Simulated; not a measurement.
Levels about the gap of amorphous Ta₁₆O₄₀H₂ (58 atoms in a cell of 803 Å³, 7.31 g/cm³; zone centre alone, so wide bands show as single levels with stretches between that a denser mesh fills), at the geometry that PBE relaxed, where it gives 0.6 GPa on a denser mesh. The participation number counts the atoms over which a state spreads; weights are charges in smoothed Voronoi cells. The levels come from a single point, so bond lengths are those of that geometry. Method of the levels: PBE, scalar-relativistic without spin-orbit coupling. Sampling: the zone centre alone; Fermi-Dirac width 0.02 eV; no spin polarisation. The usual formal charges leave 2 electrons over, so the level spacing at the Fermi energy parts defect or band states and needn't be the band gap. The spacing is far wider than the smearing, but it is a value of this cell at the zone centre alone.

It comes from a melt-quench run on a machine-learned potential (CHGNet), relaxed afterwards by DFT. O atoms were pushed apart under 1.9 Å during the dynamics, to hinder bonds among them. The hot cell started wider than the set density and was brought back towards it in steps. It is the lowest in DFT energy of 2 quenches. It is a model cell: composition and starting density were chosen by hand, and all elements were melted together. No dispersion term was used. Its density started from a set value of 7.31 and ended at 7.31 g/cm³. The simulated quench (nominally 400 K/ps over its main leg) is rapid and tends to freeze in more defects than a deposited or slowly cooled glass has. A cell of this size samples the disorder only roughly. The volume was held where the preparation left it, at a PBE pressure of 0.6 GPa. Stress components on the final sampling reach 1.9 GPa. On a 2×2×2 Γ-centred mesh force components of up to 0.20 eV/Å stay, since the relaxation ran on the zone centre alone.

```tsv
E - E(highest filled), eV	filling	participation number	largest on	weight O	weight Ta	weight H
-3.30	filled	25.9	O, 2 neighbours	0.95	0.04	0.00
-3.23	filled	24.2	O, 2 neighbours	0.95	0.04	0.01
-3.20	filled	28.9	O, 2 neighbours	0.95	0.05	0.00
-3.18	filled	19.5	O, 2 neighbours	0.96	0.04	0.01
-3.04	filled	15.6	O, 2 neighbours	0.96	0.04	0.01
-2.90	filled	11.4	O, 2 neighbours	0.96	0.04	0.00
0.00	filled	8.1	Ta, 6 neighbours	0.35	0.65	0.00
0.52	empty	15.2	Ta, 6 neighbours	0.35	0.65	0.00
0.57	empty	16.7	Ta, 6 neighbours	0.33	0.66	0.00
0.65	empty	23.3	Ta, 6 neighbours	0.32	0.67	0.01
0.71	empty	14.3	Ta, 7 neighbours	0.32	0.67	0.00
0.79	empty	23.7	Ta, 5 neighbours	0.33	0.67	0.00
0.90	empty	18.1	Ta, 6 neighbours	0.35	0.64	0.00
0.99	empty	18.7	Ta, 5 neighbours	0.34	0.66	0.00
```

Most localised among these is the filled level at +0.00 eV, on a Ta atom, which has 6 neighbours (O 1.93 Å, O 1.98 Å, O 2.00 Å, O 2.08 Å, O 2.13 Å, O 2.55 Å).
